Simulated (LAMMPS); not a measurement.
Consider a melt made from Cu (fcc) with 75 % of Cu sites Ni, 4000 atoms, at 1550 K and 0 GPa, brought to that temperature within a few picoseconds in molecular dynamics.

Model: classical MD, pair style eam/alloy, file CuNi.eam.alloy, run in LAMMPS.

| angle (°) | probability per degree, Cu-Ni-Ni | probability per degree, Ni-Ni-Ni | probability per degree, Cu-Ni-Cu |
|---|---|---|---|
| 34.50 | 0.0000 | 0.0000 | 0.0000 |
| 37.50 | 0.0001 | 0.0003 | 0.0003 |
| 40.50 | 0.0010 | 0.0017 | 0.0018 |
| 43.50 | 0.0040 | 0.0049 | 0.0051 |
| 46.50 | 0.0078 | 0.0089 | 0.0093 |
| 49.50 | 0.0112 | 0.0118 | 0.0115 |
| 52.50 | 0.0140 | 0.0139 | 0.0142 |
| 55.50 | 0.0158 | 0.0149 | 0.0148 |
| 58.50 | 0.0155 | 0.0140 | 0.0135 |
| 61.50 | 0.0136 | 0.0124 | 0.0120 |
| 64.50 | 0.0114 | 0.0104 | 0.0103 |
| 67.50 | 0.0095 | 0.0086 | 0.0079 |
| 70.50 | 0.0086 | 0.0075 | 0.0071 |
| 73.50 | 0.0069 | 0.0066 | 0.0063 |
| 76.50 | 0.0065 | 0.0065 | 0.0058 |
| 79.50 | 0.0065 | 0.0061 | 0.0056 |
| 82.50 | 0.0060 | 0.0062 | 0.0059 |
| 85.50 | 0.0065 | 0.0069 | 0.0066 |
| 88.50 | 0.0071 | 0.0072 | 0.0070 |
| 91.50 | 0.0078 | 0.0081 | 0.0077 |
| 94.50 | 0.0085 | 0.0089 | 0.0091 |
| 97.50 | 0.0090 | 0.0094 | 0.0092 |
| 100.5 | 0.0099 | 0.0101 | 0.0096 |
| 103.5 | 0.0103 | 0.0105 | 0.0106 |
| 106.5 | 0.0102 | 0.0108 | 0.0107 |
| 109.5 | 0.0105 | 0.0105 | 0.0109 |
| 112.5 | 0.0099 | 0.0099 | 0.0106 |
| 115.5 | 0.0098 | 0.0097 | 0.0100 |
| 118.5 | 0.0088 | 0.0093 | 0.0096 |
| 121.5 | 0.0085 | 0.0085 | 0.0094 |
| 124.5 | 0.0075 | 0.0078 | 0.0082 |
| 127.5 | 0.0070 | 0.0072 | 0.0075 |
| 130.5 | 0.0063 | 0.0065 | 0.0069 |
| 133.5 | 0.0060 | 0.0062 | 0.0064 |
| 136.5 | 0.0059 | 0.0059 | 0.0062 |
| 139.5 | 0.0056 | 0.0056 | 0.0054 |
| 142.5 | 0.0053 | 0.0050 | 0.0051 |
| 145.5 | 0.0050 | 0.0050 | 0.0050 |
| 148.5 | 0.0046 | 0.0046 | 0.0051 |
| 151.5 | 0.0044 | 0.0044 | 0.0045 |
| 154.5 | 0.0039 | 0.0040 | 0.0040 |
| 157.5 | 0.0037 | 0.0039 | 0.0041 |
| 160.5 | 0.0033 | 0.0034 | 0.0033 |
| 163.5 | 0.0028 | 0.0028 | 0.0028 |
| 166.5 | 0.0023 | 0.0023 | 0.0023 |
| 169.5 | 0.0019 | 0.0019 | 0.0017 |
| 172.5 | 0.0013 | 0.0013 | 0.0014 |
| 175.5 | 0.0008 | 0.0008 | 0.0009 |
| 178.5 | 0.0003 | 0.0003 | 0.0003 |

The data show:
- state found: liquid
- most common Cu-Ni-Ni angle: in the 3° bin centred on 55.5° (mean of all 96°)
- most common Ni-Ni-Ni angle: in the 3° bin centred on 55.5° (mean of all 96°)
- most common Cu-Ni-Cu angle: in the 3° bin centred on 55.5° (mean of all 97°)

Caution: a run this short can hold a crystal over, or a liquid under, the potential's melting point.
